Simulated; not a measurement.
AlAs under a change: x(Ga) = 0.667, 6 atoms, I-4m2

Start from AlAs in the zinc blende structure (space group F-43m, No. 216; a = 5.728 Å).

The other end (x = 1) is GaAs in the zinc blende structure (space group F-43m, No. 216): 23.71 Å³/atom, gap 0.16 eV.

Now apply this change: a fraction x = 0.667 of the Al sites is given to Ga, ordered in a cell of 6 atoms (starting symmetry I-4m2) and fully relaxed.

Calculations: PBE, spin-orbit coupling left out, earlier PAW set. Γ-centred 11×11×11 mesh, Fermi–Dirac width 0.05 eV, for the changed cell.

The volume per atom increases by 0.15 Å³ to 23.64 Å³ and the density grows by 0.98 g/cm³ (3.60 g/cm³ → 4.58 g/cm³). The shortest interatomic distance stays 2.480 Å and the band gap drops by 0.86 eV, from 1.50 eV to 0.64 eV. The gap character (in this cell's own zone, which can be folded) is direct at Γ and the electron mass becomes 0.045 mₑ along c, 0.042 mₑ across (at Γ) (base: 0.90 mₑ along k, 0.24 mₑ across (at X)). The valence-band top at Γ (three highest levels, from the VBM) goes from 0.00, 0.00, 0.00 eV to 0.00, 0.00, -0.02 eV and the mixing energy is +2 meV/atom. The deviation of the volume from the linear (Vegard-type) interpolation amounts to 0.0 % and the bowing parameter b of this ordering, from Eg = [1−x] Eg[0] + x Eg[1] − b x [1−x], is -0.2 eV. This b joins the indirect gap of AlAs (conduction-band edge at X) to direct gaps at Γ, so its sign does not describe the bowing of a single band edge. The mean first-shell distances is Al–As 2.480 Å (end compound 2.480 Å), Ga–As 2.489 Å (end compound 2.488 Å).

Each cell is one ordered arrangement of few atoms, which overstates ordering effects compared with a random alloy. Effective masses come from finite differences of ±0.01 Å⁻¹. Along k means along the line from Γ to the band edge. Stability against distortions was not tested. A zero or small gap of GaAs can be the functional's error rather than a property of the material. Labels are those of the standard path for the cell's own space group.
